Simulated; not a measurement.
The reference is ZrO2 (space group P4_2/nmc, No. 137; a = 3.584 Å, c = 5.177 Å). Axes: x, y, z lie along a, b, c of the conventional cell.

Method: PBEsol, without spin-orbit coupling.

Base values:

| Item | Result |
|---|---|
| Pressure | 0.00 GPa |
| Band gap | 4.00 eV |

One thing is altered: tensor shear ε_xy = −1.35 % (engineering shear γ = -0.0270), atoms relaxed at fixed cell.

Q: What happens to the pressure and band gap?

A: The pressure (mean of the normal stresses, compression positive) goes from zero to 0.13 GPa; the band gap shrinks by 0.05 eV (4.00 eV → 3.95 eV).

The cells carry an imposed strain or load. No phonon test of stability was made. This is not the structure that ZrO2 has at room temperature and ambient pressure.
